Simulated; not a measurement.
# The (100) surface of rock-salt SrO in its 1x1 cell (cut with top plane O + Sr, bottom plane O + Sr), outermost plane spacing 2.60 Å in the ideal cut

All values below come from r2SCAN, at the PBE geometry (plane waves to 500 eV, PAW).

Model: 12-atom slab, O6Sr6, 13.0 Å thick at the start, 7x7x1 mesh, Fermi-Dirac 0.025 eV, dipole correction, single point; on the structure that PBE left under its start's symmetry; no spin, no spin-orbit, no U.

```json
{
 "surface energy (mean of both faces)": "0.64 J/m^2",
 "ionisation potential (bulk valence edge below the top vacuum level)": "3.97 eV",
 "electron affinity (the ionisation potential less the bulk band gap)": "0.17 eV",
 "cost": "about 60 core-seconds (a rough figure)"
}
```
